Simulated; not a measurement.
**metastable zinc-blende AlN: the defect C on the N site + 1 H**

These are PBE, PAW (plane waves to 420 eV) values and carry that method's errors. The supercell holds 64 host sites (2×2×2 repeats of the unit cell), with a 2×2×2 shifted k-point sampling for the final energies. Sites at the start: the N site; H antibonding at the dopant. Charged cells carry a point-charge image correction with potential alignment at far atoms. Dielectric constants: PBE linear response of the host. Host gap at this level: 3.31 eV. Finite-size and sampling errors can reach tenths of an eV here. Levels are measured in PBE's own, too narrow, gap. Spin–orbit coupling is left out. Each state is the lowest found from its start.

Formation energies E_f are given with the Fermi level at the valence-band maximum. Chemical conditions: Al-rich (Δμ(N) = -2.69 eV, Δμ(H) = -0.003 eV, Δμ(C) = -0.21 eV, bounded by AlH3 (R-3c), Al4C3 (R-3m); only phases computed here count, gases as isolated molecules at 0 K). Reference phases: C: graphite, H: H2 molecule in a box, N: N2 molecule in a box.

| charge | moment (μB) | largest move off a lattice site (Å) | image correction with alignment (eV) | E_f, Al-rich (eV) |
|---|---|---|---|---|
| +1† | 1.0 | 0.16 | 0.24 | – |
| 0 | not spin-polarised | 0.11 | 0.00 | 1.05 |

† Not settled in this cell, so no level is given: charge +1: level within 0.1 eV of a band edge or past it.

No other site or start that was run ended lower by more than 0.1 eV.
